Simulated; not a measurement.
Na_Ga in wurtzite GaN

Computed with PBE, PAW (plane waves to 420 eV). Cell: 96 sites, 3×2×2 repeats of a cell of 8 atoms; final energies on a 2×2×2 shifted mesh. Site at the start: the Ga site. Charged cells carry a point-charge image correction with potential alignment at far atoms. Dielectric constants: PBE linear response of the host. Host gap at this level: 1.71 eV. Finite-size and sampling errors can reach tenths of an eV here. The semilocal functional narrows the gap, so deep levels can fall outside it. Spin–orbit coupling is left out. Each state is the lowest found from its start.

Formation energies E_f are given with the Fermi level at the valence-band maximum. Chemical conditions: Ga-rich (Δμ(Ga) = 0.00 eV, Δμ(Na) = -0.72 eV, bounded by NaGa4 (I4/mmm); only phases computed here count, gases as isolated molecules at 0 K). Reference phases: Ga: alpha gallium, Na: bcc Na.

Charges with a result: +1, 0, −1, −2. Others weren't obtained, and one of them could lie lower, also by skipping a charge.

```tsv
charge	moment (μB)	largest move off a lattice site (Å)	image correction with alignment (eV)	E_f, Ga-rich (eV)
+1*	3.0	0.28	–	–
0†	not spin-polarised	0.28	0.00	5.56
−1	1.0	0.28	0.27	5.74
−2	not spin-polarised	0.26	0.86	6.67
```

* At this level the carrier isn't localised at the defect: at charge +1 holes occupy the valence band. Such a state is shallow or no state of the defect, and this cell gives it no level.

† Not settled in this cell, so no level is given: charge 0: a level filled in part, carriers not clearly localised. Charge 0 was run only without spin polarisation. Its two holes could align their spins, and that state could lie lower than the energy given.

Starting moments that weren't kept: charge +1 began with 1 μB and ended with 3.0.

Transition levels above the valence-band maximum: ε(−1/−2) = 0.92 eV. With a charge missing or unsettled, these needn't be thermodynamic levels.

Flagged in the runs: a host whose relaxation on this sampling wasn't shown to rest, a strain field that reaches the edge of the cell.
